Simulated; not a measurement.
The parent structure is PtS (space group P4_2/mmc, No. 131; a = 3.4751 Å, c = 6.0673 Å). Axes: x, y, z lie along a, b, c of the conventional cell.

Level of theory: PBEsol, scalar-relativistic without spin-orbit coupling.

Now apply this change: tensor shear ε_xz = +1.33 % (engineering shear γ = 0.0266); the atoms relax in the strained cell.

Question: Predict the stress tensor and what it implies for the stiffness.

Answer: Stress of the strained cell less that of the base (GPa, compression positive):
```
  -0.03    0.00   -0.76
   0.00   -0.02    0.00
  -0.76    0.00   -0.12
```

Then −Δσ/γ with γ = 2ε = 0.0266 gives secant stiffness values (nonlinear terms included at this strain): C55 ≈ 29 GPa.

Whether these cells are dynamically stable was not tested.
